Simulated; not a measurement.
Starting geometry of a relaxation of a model of amorphous Si$_{90}$O$_{36}$N$_{96}$, as a machine-learned potential (CHGNet) left it. It is a model cell: composition and starting density were chosen by hand, and all elements were melted together.

```yaml
crystal:
  lattice:
    - [13.80432, 0.00000, 0.00000]
    - [0.00000, 13.80432, 0.00000]
    - [0.00000, 0.00000, 13.80432]
  atoms:
    - { symbol: Si, position: [0.09967, 0.58854, 0.00176] }
    - { symbol: Si, position: [0.57875, 0.85895, 0.00933] }
    - { symbol: Si, position: [0.17517, 0.74629, 0.73992] }
    - { symbol: Si, position: [0.98298, 0.47016, 0.05392] }
    - { symbol: Si, position: [0.36910, 0.43332, 0.72443] }
    - { symbol: Si, position: [0.69233, 0.86741, 0.67762] }
    - { symbol: Si, position: [0.78641, 0.75531, 0.51058] }
    - { symbol: Si, position: [0.60535, 0.14750, 0.89686] }
    - { symbol: Si, position: [0.30805, 0.41926, 0.48535] }
    - { symbol: Si, position: [0.05809, 0.10195, 0.39300] }
    - { symbol: Si, position: [0.91760, 0.00696, 0.03404] }
    - { symbol: Si, position: [0.45543, 0.00746, 0.38401] }
    - { symbol: Si, position: [0.89635, 0.63749, 0.12928] }
    - { symbol: Si, position: [0.67249, 0.52441, 0.80725] }
    - { symbol: Si, position: [0.93057, 0.23914, 0.52195] }
    - { symbol: Si, position: [0.23762, 0.89598, 0.88277] }
    - { symbol: Si, position: [0.61438, 0.39958, 0.65322] }
    - { symbol: Si, position: [0.49829, 0.33757, 0.96564] }
    - { symbol: Si, position: [0.53414, 0.76555, 0.30418] }
    - { symbol: Si, position: [0.83374, 0.70105, 0.31428] }
    - { symbol: Si, position: [0.31194, 0.67140, 0.03140] }
    - { symbol: Si, position: [0.18821, 0.39706, 0.61881] }
    - { symbol: Si, position: [0.86890, 0.23692, 0.74676] }
    - { symbol: Si, position: [0.71109, 0.08576, 0.27825] }
    - { symbol: Si, position: [0.78092, 0.07229, 0.78657] }
    - { symbol: Si, position: [0.04627, 0.93848, 0.20098] }
    - { symbol: Si, position: [0.64940, 0.39358, 0.30414] }
    - { symbol: Si, position: [0.01714, 0.03079, 0.54979] }
    - { symbol: Si, position: [0.22324, 0.20997, 0.29643] }
    - { symbol: Si, position: [0.01085, 0.67525, 0.42627] }
    - { symbol: Si, position: [0.40781, 0.78875, 0.14085] }
    - { symbol: Si, position: [0.79073, 0.17257, 0.11445] }
    - { symbol: Si, position: [0.69342, 0.29439, 0.01591] }
    - { symbol: Si, position: [0.37349, 0.44918, 0.30122] }
    - { symbol: Si, position: [0.72345, 0.55005, 0.41755] }
    - { symbol: Si, position: [0.00156, 0.16954, 0.90683] }
    - { symbol: Si, position: [0.09557, 0.59827, 0.61893] }
    - { symbol: Si, position: [0.76216, 0.50017, 0.02029] }
    - { symbol: Si, position: [0.15547, 0.23557, 0.77720] }
    - { symbol: Si, position: [0.67601, 0.59079, 0.20239] }
    - { symbol: Si, position: [0.41021, 0.13882, 0.97533] }
    - { symbol: Si, position: [0.54066, 0.20051, 0.31839] }
    - { symbol: Si, position: [0.75339, 0.98937, 0.98078] }
    - { symbol: Si, position: [0.36327, 0.22698, 0.66913] }
    - { symbol: Si, position: [0.93483, 0.88080, 0.85394] }
    - { symbol: Si, position: [0.50610, 0.62994, 0.71289] }
    - { symbol: Si, position: [0.49457, 0.60222, 0.17373] }
    - { symbol: Si, position: [0.47188, 0.30950, 0.18908] }
    - { symbol: Si, position: [0.39672, 0.52403, 0.87707] }
    - { symbol: Si, position: [0.18706, 0.68500, 0.44026] }
    - { symbol: Si, position: [0.88431, 0.46332, 0.76093] }
    - { symbol: Si, position: [0.24433, 0.37178, 0.15970] }
    - { symbol: Si, position: [0.01553, 0.36480, 0.62942] }
    - { symbol: Si, position: [0.30843, 0.70539, 0.58741] }
    - { symbol: Si, position: [0.59798, 0.86374, 0.48118] }
    - { symbol: Si, position: [0.35444, 0.05615, 0.18618] }
    - { symbol: Si, position: [0.33707, 0.84288, 0.46039] }
    - { symbol: Si, position: [0.16944, 0.50001, 0.32112] }
    - { symbol: Si, position: [0.47049, 0.84297, 0.65944] }
    - { symbol: Si, position: [0.01322, 0.03537, 0.77489] }
    - { symbol: Si, position: [0.54269, 0.66338, 0.49410] }
    - { symbol: Si, position: [0.24166, 0.99764, 0.47647] }
    - { symbol: Si, position: [0.70843, 0.57834, 0.62093] }
    - { symbol: Si, position: [0.10873, 0.32153, 0.42865] }
    - { symbol: Si, position: [0.00061, 0.66040, 0.81937] }
    - { symbol: Si, position: [0.44032, 0.94783, 0.85207] }
    - { symbol: Si, position: [0.51057, 0.06390, 0.69235] }
    - { symbol: Si, position: [0.17238, 0.95715, 0.67940] }
    - { symbol: Si, position: [0.89044, 0.33317, 0.94378] }
    - { symbol: Si, position: [0.89836, 0.55615, 0.55776] }
    - { symbol: Si, position: [0.07705, 0.97898, 0.98396] }
    - { symbol: Si, position: [0.64422, 0.18158, 0.68135] }
    - { symbol: Si, position: [0.28927, 0.33917, 0.92563] }
    - { symbol: Si, position: [0.05189, 0.33200, 0.23464] }
    - { symbol: Si, position: [0.60691, 0.62586, 0.98807] }
    - { symbol: Si, position: [0.57315, 0.79776, 0.84240] }
    - { symbol: Si, position: [0.33632, 0.74154, 0.82929] }
    - { symbol: Si, position: [0.12687, 0.86617, 0.35017] }
    - { symbol: Si, position: [0.22576, 0.88321, 0.11176] }
    - { symbol: Si, position: [0.72183, 0.87441, 0.32386] }
    - { symbol: Si, position: [0.84321, 0.26504, 0.31423] }
    - { symbol: Si, position: [0.54770, 0.94653, 0.20341] }
    - { symbol: Si, position: [0.52497, 0.46380, 0.46740] }
    - { symbol: Si, position: [0.35681, 0.19101, 0.45282] }
    - { symbol: Si, position: [0.57642, 0.13686, 0.11735] }
    - { symbol: Si, position: [0.10405, 0.35718, 0.00475] }
    - { symbol: Si, position: [0.85467, 0.92738, 0.64787] }
    - { symbol: Si, position: [0.80914, 0.39869, 0.53210] }
    - { symbol: Si, position: [0.58797, 0.09309, 0.47311] }
    - { symbol: Si, position: [0.31507, 0.08186, 0.77256] }
    - { symbol: O, position: [0.24847, 0.97915, 0.59452] }
    - { symbol: O, position: [0.91945, 0.95910, 0.55437] }
    - { symbol: O, position: [0.27482, 0.11206, 0.46836] }
    - { symbol: O, position: [0.93388, 0.76138, 0.83255] }
    - { symbol: O, position: [0.67321, 0.80842, 0.77953] }
    - { symbol: O, position: [0.47975, 0.45458, 0.93696] }
    - { symbol: O, position: [0.30879, 0.95359, 0.15423] }
    - { symbol: O, position: [0.79707, 0.80374, 0.26599] }
    - { symbol: O, position: [0.37055, 0.25426, 0.55206] }
    - { symbol: O, position: [0.61499, 0.28512, 0.63484] }
    - { symbol: O, position: [0.21227, 0.48208, 0.20466] }
    - { symbol: O, position: [0.27409, 0.11099, 0.25351] }
    - { symbol: O, position: [0.48969, 0.57326, 0.43952] }
    - { symbol: O, position: [0.50995, 0.34644, 0.08460] }
    - { symbol: O, position: [0.75142, 0.33948, 0.29841] }
    - { symbol: O, position: [0.35689, 0.11278, 0.07853] }
    - { symbol: O, position: [0.31682, 0.25572, 0.36208] }
    - { symbol: O, position: [0.76029, 0.98606, 0.31982] }
    - { symbol: O, position: [0.48372, 0.65339, 0.59828] }
    - { symbol: O, position: [0.20686, 0.61625, 0.04276] }
    - { symbol: O, position: [0.65347, 0.47454, 0.22210] }
    - { symbol: O, position: [0.81859, 0.62968, 0.61411] }
    - { symbol: O, position: [0.06142, 0.66257, 0.92022] }
    - { symbol: O, position: [0.18756, 0.29168, 0.88174] }
    - { symbol: O, position: [0.68423, 0.90748, 0.03296] }
    - { symbol: O, position: [0.52514, 0.44237, 0.58446] }
    - { symbol: O, position: [0.92134, 0.66665, 0.24202] }
    - { symbol: O, position: [0.42594, 0.40065, 0.43115] }
    - { symbol: O, position: [0.95148, 0.55185, 0.80473] }
    - { symbol: O, position: [0.41810, 0.32253, 0.71717] }
    - { symbol: O, position: [0.14325, 0.84210, 0.67510] }
    - { symbol: O, position: [0.44558, 0.52389, 0.24835] }
    - { symbol: O, position: [0.42370, 0.79139, 0.26082] }
    - { symbol: O, position: [0.61662, 0.42407, 0.77050] }
    - { symbol: O, position: [0.69310, 0.40825, 0.04502] }
    - { symbol: O, position: [0.78190, 0.51906, 0.76806] }
    - { symbol: N, position: [0.17406, 0.28015, 0.20754] }
    - { symbol: N, position: [0.19144, 0.93609, 0.99914] }
    - { symbol: N, position: [0.57403, 0.66410, 0.24872] }
    - { symbol: N, position: [0.00039, 0.61905, 0.53839] }
    - { symbol: N, position: [0.74558, 0.98168, 0.69738] }
    - { symbol: N, position: [0.30758, 0.71982, 0.45034] }
    - { symbol: N, position: [0.04498, 0.94296, 0.86920] }
    - { symbol: N, position: [0.70973, 0.06940, 0.89442] }
    - { symbol: N, position: [0.35928, 0.64103, 0.91477] }
    - { symbol: N, position: [0.20702, 0.77893, 0.85393] }
    - { symbol: N, position: [0.43810, 0.53613, 0.75756] }
    - { symbol: N, position: [0.60793, 0.86324, 0.27409] }
    - { symbol: N, position: [0.29775, 0.78867, 0.07869] }
    - { symbol: N, position: [0.28335, 0.48713, 0.37878] }
    - { symbol: N, position: [0.62748, 0.04372, 0.18638] }
    - { symbol: N, position: [0.09510, 0.40280, 0.33438] }
    - { symbol: N, position: [0.92164, 0.94261, 0.74840] }
    - { symbol: N, position: [0.46898, 0.14206, 0.41537] }
    - { symbol: N, position: [0.23394, 0.89514, 0.40062] }
    - { symbol: N, position: [0.47726, 0.94789, 0.72840] }
    - { symbol: N, position: [0.86082, 0.93179, 0.94568] }
    - { symbol: N, position: [0.58837, 0.84974, 0.60619] }
    - { symbol: N, position: [0.00715, 0.28538, 0.95148] }
    - { symbol: N, position: [0.64307, 0.14585, 0.36849] }
    - { symbol: N, position: [0.59280, 0.10005, 0.59728] }
    - { symbol: N, position: [0.12741, 0.20387, 0.37595] }
    - { symbol: N, position: [0.11873, 0.60496, 0.36751] }
    - { symbol: N, position: [0.57190, 0.13755, 0.77594] }
    - { symbol: N, position: [0.00375, 0.93502, 0.08748] }
    - { symbol: N, position: [0.48841, 0.18391, 0.20103] }
    - { symbol: N, position: [0.60635, 0.27680, 0.92551] }
    - { symbol: N, position: [0.07092, 0.02960, 0.66291] }
    - { symbol: N, position: [0.80186, 0.16381, 0.24267] }
    - { symbol: N, position: [0.90229, 0.13078, 0.82030] }
    - { symbol: N, position: [0.39964, 0.10941, 0.67785] }
    - { symbol: N, position: [0.63057, 0.60604, 0.71794] }
    - { symbol: N, position: [0.58916, 0.57972, 0.09502] }
    - { symbol: N, position: [0.54638, 0.32412, 0.29344] }
    - { symbol: N, position: [0.81423, 0.25604, 0.00953] }
    - { symbol: N, position: [0.35943, 0.85891, 0.87801] }
    - { symbol: N, position: [0.03725, 0.38022, 0.11872] }
    - { symbol: N, position: [0.08214, 0.14395, 0.81777] }
    - { symbol: N, position: [0.23511, 0.98413, 0.78504] }
    - { symbol: N, position: [0.26369, 0.19163, 0.73899] }
    - { symbol: N, position: [0.78218, 0.58637, 0.11263] }
    - { symbol: N, position: [0.29175, 0.69783, 0.71552] }
    - { symbol: N, position: [0.37573, 0.96107, 0.45832] }
    - { symbol: N, position: [0.00911, 0.08642, 0.99826] }
    - { symbol: N, position: [0.02390, 0.03377, 0.28314] }
    - { symbol: N, position: [0.44774, 0.00399, 0.25939] }
    - { symbol: N, position: [0.07554, 0.47331, 0.96601] }
    - { symbol: N, position: [0.93406, 0.26010, 0.64682] }
    - { symbol: N, position: [0.87955, 0.71635, 0.42935] }
    - { symbol: N, position: [0.67070, 0.63645, 0.50916] }
    - { symbol: N, position: [0.09061, 0.77009, 0.41980] }
    - { symbol: N, position: [0.82498, 0.28851, 0.46878] }
    - { symbol: N, position: [0.75898, 0.18023, 0.72341] }
    - { symbol: N, position: [0.79450, 0.82043, 0.61799] }
    - { symbol: N, position: [0.63651, 0.45586, 0.41233] }
    - { symbol: N, position: [0.52746, 0.76865, 0.43112] }
    - { symbol: N, position: [0.12353, 0.31708, 0.69146] }
    - { symbol: N, position: [0.01237, 0.92900, 0.32111] }
    - { symbol: N, position: [0.37486, 0.81667, 0.58567] }
    - { symbol: N, position: [0.54644, 0.90674, 0.90015] }
    - { symbol: N, position: [0.36072, 0.36199, 0.21207] }
    - { symbol: N, position: [0.74606, 0.61314, 0.31241] }
    - { symbol: N, position: [0.39493, 0.26489, 0.94336] }
    - { symbol: N, position: [0.01733, 0.32684, 0.50857] }
    - { symbol: N, position: [0.41070, 0.66426, 0.11070] }
    - { symbol: N, position: [0.50247, 0.87013, 0.10599] }
    - { symbol: N, position: [0.08052, 0.66665, 0.72497] }
    - { symbol: N, position: [0.71298, 0.45183, 0.60110] }
    - { symbol: N, position: [0.30604, 0.44683, 0.61598] }
    - { symbol: N, position: [0.87234, 0.34794, 0.81534] }
    - { symbol: N, position: [0.23140, 0.36120, 0.03596] }
    - { symbol: N, position: [0.67107, 0.21370, 0.10707] }
    - { symbol: N, position: [0.53233, 0.11379, 0.99909] }
    - { symbol: N, position: [0.97026, 0.12814, 0.48225] }
    - { symbol: N, position: [0.87402, 0.44930, 0.99494] }
    - { symbol: N, position: [0.00139, 0.58900, 0.08919] }
    - { symbol: N, position: [0.95373, 0.28166, 0.28114] }
    - { symbol: N, position: [0.14649, 0.86677, 0.21108] }
    - { symbol: N, position: [0.59173, 0.74217, 0.95481] }
    - { symbol: N, position: [0.31364, 0.43403, 0.84373] }
    - { symbol: N, position: [0.19335, 0.65021, 0.56211] }
    - { symbol: N, position: [0.20666, 0.35098, 0.50144] }
    - { symbol: N, position: [0.68891, 0.55748, 0.92621] }
    - { symbol: N, position: [0.90520, 0.44867, 0.63273] }
    - { symbol: N, position: [0.81172, 0.05555, 0.07317] }
    - { symbol: N, position: [0.38573, 0.06213, 0.87822] }
    - { symbol: N, position: [0.56654, 0.97634, 0.43813] }
    - { symbol: N, position: [0.71459, 0.83402, 0.44183] }
    - { symbol: N, position: [0.83192, 0.50371, 0.46342] }
    - { symbol: N, position: [0.09618, 0.47648, 0.63170] }
    - { symbol: N, position: [0.11102, 0.01618, 0.46762] }
    - { symbol: N, position: [0.48229, 0.74743, 0.76521] }
```

Level of theory: PBE, scalar-relativistic without spin-orbit coupling (plane waves to 420 eV, PAW). Sampling: the zone centre alone; Fermi-Dirac width 0.02 eV; no spin polarisation. The cell may change its volume and shape.

Neighbours within Si-Si 2.60 Å, Si-O 1.98 Å, Si-N 2.18 Å, O-O 1.58 Å, O-N 1.64 Å, N-N 1.70 Å count as bonded. Two cations that share two anions don't count as bonded, nor two that share one unless they lie closer than Si-Si 2.38 Å.

What does the relaxation do?

The energy falls by 26 meV/atom in 42 steps, and the largest force component goes from 1.83 to 0.026 eV/Å. The calculation finished and met its thresholds. The volume changes by +1.6 %, to 2673.7 Å³ (the energy change holds a step of up to some meV/atom where a fresh plane-wave basis is taken at the new cell). Stress components of up to 0.0 GPa stay. Mean coordination at one set of cut-offs (metal atoms count anions alone where O, N, F or Cl are present): Si 4.00 to 4.01, O 2.00 to 2.03, N 3.02 to 3.02. A later run seeded with moments lost them.

How do the atoms move (Å, apart from the cell's own change and a common shift)?


```tsv
atom	dx	dy	dz
N208	0.52	0.71	-0.37
O97	0.60	0.34	-0.61
Si30	-0.44	0.43	0.55
Si78	-0.36	0.24	0.65
Si79	0.38	0.41	-0.29
Si34	-0.35	0.15	-0.47
Si49	0.43	0.22	0.13
O106	-0.07	0.49	-0.05
Si75	-0.37	-0.15	-0.20
Si56	0.25	0.29	-0.14
O101	0.36	-0.17	0.08
N188	0.14	-0.29	-0.23
N221	-0.29	-0.26	-0.06
O118	0.09	-0.15	0.33
Si26	0.36	0.04	-0.10
N128	0.13	0.27	-0.21
Si13	0.00	-0.25	0.27
N153	0.26	-0.05	-0.22
N181	-0.19	-0.04	0.25
Si77	-0.31	0.01	0.08
Si52	0.05	-0.29	-0.12
Si7	-0.30	0.06	0.04
N179	-0.24	0.12	0.15
N145	-0.15	-0.15	0.22
N210	0.23	0.14	0.09
O112	0.05	-0.14	0.24
O93	-0.09	-0.10	-0.24
O122	-0.14	0.00	-0.24
N139	0.15	0.19	-0.08
O104	0.08	-0.24	-0.03
N207	-0.10	0.13	-0.18
N140	0.19	-0.15	0.00
O126	0.03	-0.20	0.13
N136	-0.19	0.15	-0.05
N135	-0.19	0.14	-0.02
O96	0.16	-0.16	0.01
N191	0.02	-0.18	-0.14
Si16	-0.03	0.15	-0.16
O116	0.15	0.11	0.11
Si58	0.15	-0.09	0.11
Si54	-0.20	0.04	0.04
O99	-0.17	-0.12	0.02
O114	0.02	0.16	-0.13
O110	-0.05	0.17	0.10
O117	-0.10	0.13	0.13
O109	0.20	-0.02	-0.01
O105	0.04	0.18	-0.06
N166	-0.11	0.05	-0.16
N156	-0.09	-0.18	-0.03
O92	-0.20	0.02	0.01
N143	0.08	-0.17	-0.07
O111	-0.19	-0.01	0.01
Si62	0.17	-0.08	-0.02
O91	-0.07	0.17	-0.03
O95	-0.03	0.15	0.10
Si28	-0.17	-0.04	-0.03
N172	-0.16	0.08	0.00
Si20	-0.15	0.06	0.07
N132	-0.14	-0.07	0.08
Si3	-0.13	0.09	-0.07
N184	-0.15	-0.04	0.08
Si50	-0.13	-0.11	-0.02
N222	0.14	0.02	-0.10
Si57	-0.10	-0.11	0.08
O103	0.15	-0.08	-0.03
N164	0.03	-0.14	-0.08
N218	-0.12	0.10	0.06
Si10	-0.08	-0.11	-0.10
Si73	0.10	0.07	-0.11
N196	0.14	-0.06	0.06
N193	0.03	0.01	-0.16
O102	0.12	0.01	-0.10
N167	0.14	0.08	-0.01
Si21	-0.04	0.15	-0.01
Si70	-0.06	-0.08	0.12
O121	-0.03	0.04	-0.15
N169	-0.07	0.08	-0.12
Si18	0.08	-0.11	-0.08
N130	-0.12	-0.01	0.10
N160	0.04	-0.11	-0.10
N155	0.13	-0.02	-0.08
Si46	0.15	0.02	0.00
Si68	-0.09	0.07	-0.10
N180	0.11	0.06	0.08
N142	0.12	-0.09	-0.03
Si81	-0.04	0.14	0.01
N127	-0.05	-0.12	-0.07
N137	0.12	0.08	0.01
N159	-0.10	0.08	0.07
Si9	0.13	-0.06	0.02
O98	-0.11	0.03	0.09
N162	0.11	-0.05	0.07
Si5	0.06	0.09	0.08
N175	0.04	-0.14	-0.01
N152	-0.05	-0.10	-0.08
Si48	-0.01	-0.12	-0.06
N211	-0.13	-0.03	0.01
N217	-0.13	-0.01	0.05
Si40	-0.13	-0.03	-0.02
Si29	-0.03	-0.10	-0.08
N215	0.12	0.01	0.05
N131	0.08	-0.02	0.10
O108	-0.07	0.06	0.09
Si42	-0.08	-0.10	0.02
Si86	0.08	0.07	-0.08
Si89	-0.13	0.01	0.03
N171	0.02	-0.05	0.12
N200	0.08	-0.10	0.03
Si47	-0.04	0.04	-0.12
N157	0.09	-0.08	-0.01
N182	0.07	-0.01	-0.10
N150	-0.10	-0.02	0.07
Si6	-0.07	0.04	0.09
Si11	0.11	0.01	0.05
Si1	0.00	0.10	0.07
N190	-0.10	-0.02	0.07
Si80	-0.07	0.07	0.07
Si84	-0.10	-0.05	-0.04
O94	0.00	-0.05	0.11
N158	-0.10	0.00	-0.06
N202	0.04	-0.09	-0.05
N173	-0.02	-0.11	-0.01
Si55	-0.10	0.03	0.04
N214	0.02	-0.11	-0.01
N187	0.00	-0.05	-0.09
N194	0.04	-0.07	-0.06
Si83	0.03	-0.07	0.08
Si63	0.05	-0.04	0.08
Si12	-0.07	-0.07	-0.03
Si59	0.02	-0.07	0.08
Si14	0.05	-0.05	0.08
N189	0.02	-0.10	0.03
Si51	0.01	-0.09	0.05
N154	0.06	-0.08	0.03
N138	-0.04	0.03	0.09
Si25	-0.04	0.02	0.09
Si71	0.09	0.04	0.01
Si87	-0.06	-0.07	0.05
O113	-0.03	0.04	0.08
Si41	-0.04	0.07	-0.05
N206	-0.08	0.03	0.05
N192	-0.08	0.00	0.05
N201	0.03	-0.01	-0.09
N212	0.02	0.09	-0.03
N144	-0.09	-0.04	0.01
N198	0.05	-0.07	0.03
N185	0.03	-0.08	0.05
O107	-0.09	-0.02	0.00
Si8	0.02	-0.07	0.05
Si53	0.05	-0.05	-0.05
Si23	0.04	-0.07	-0.04
N204	-0.03	-0.05	-0.07
O125	0.08	-0.03	0.03
Si64	0.06	-0.06	-0.03
Si31	0.07	0.04	-0.03
Si43	0.08	-0.02	0.03
Si36	0.08	0.00	0.03
N134	0.02	0.00	0.08
Si15	0.01	-0.04	-0.08
N178	-0.03	-0.05	-0.06
Si17	0.06	-0.03	0.05
N177	0.04	0.07	0.03
Si85	0.03	-0.07	-0.03
N174	0.06	0.04	0.02
N195	-0.04	0.04	-0.05
Si37	-0.05	-0.04	0.04
N147	0.04	0.05	-0.03
Si69	0.03	-0.04	0.05
N129	-0.06	-0.04	0.02
N197	-0.07	0.01	0.02
N183	-0.01	0.00	0.07
Si39	0.01	-0.01	-0.07
N219	-0.04	-0.01	0.06
N199	0.02	0.00	0.07
N133	-0.02	0.06	-0.02
Si61	0.06	-0.01	-0.02
Si72	0.00	0.00	0.07
Si24	-0.04	0.02	0.05
O124	0.01	-0.04	0.05
N213	0.00	-0.01	0.06
N220	-0.03	-0.04	-0.04
N203	-0.06	0.00	0.00
N163	-0.02	0.05	-0.04
O115	0.01	0.06	-0.02
O120	-0.01	0.06	-0.02
Si88	-0.02	-0.05	-0.03
Si82	0.01	-0.02	0.06
N161	0.03	0.03	0.04
Si2	0.04	-0.05	0.02
Si60	-0.05	-0.04	-0.01
Si33	0.05	-0.04	0.01
N165	0.03	-0.02	0.05
N176	0.04	-0.04	0.01
Si74	0.01	-0.01	-0.06
O100	0.04	-0.04	0.02
Si65	0.00	-0.01	0.05
N149	0.03	0.04	0.00
Si27	-0.04	-0.02	-0.02
Si22	0.03	0.04	0.00
O119	0.02	-0.04	-0.01
Si66	-0.02	-0.02	0.03
N148	-0.03	0.02	0.02
Si32	0.03	0.00	0.03
N186	0.00	-0.04	0.01
Si90	0.00	0.01	-0.04
Si76	-0.02	-0.01	0.03
N205	0.03	-0.01	0.03
Si67	-0.02	-0.03	0.01
Si35	0.00	-0.02	0.03
Si4	0.04	0.01	0.00
O123	0.04	0.00	0.00
Si44	0.00	0.01	0.04
N216	-0.02	-0.02	-0.02
Si45	0.03	-0.02	0.00
N151	-0.02	0.00	0.03
N146	-0.02	0.00	0.03
N168	0.01	0.03	-0.01
N209	0.01	-0.02	-0.02
Si38	0.00	0.02	-0.02
N170	0.02	0.00	0.01
Si19	-0.01	-0.01	0.00
N141	0.01	-0.01	0.00
```
